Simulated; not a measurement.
## (GaP)n/(CdO)m (10-10) superlattices, wurtzite type

Atoms and period relaxed at a fixed in-plane lattice; gaps on the mesh and listed points. Materials are held in the type named, stable or not.

Calculation: PBE (plane waves to 420 eV, PAW). Scalar-relativistic, without spin–orbit coupling; PBE gaps are too small against experiment.

```csv
n/m,in-plane lattice,period (Å),PBE gap (eV)
(1) 4/4,CdO,26.77,0.00
(2) 2/4,GaP,(withheld),0.07
(3) 4/4,GaP,24.89,0.08
(4) 6/2,GaP,25.85,0.20
```

Q: Complete the blanks.

A: 
- (2) 2/4, period (Å): 18.17
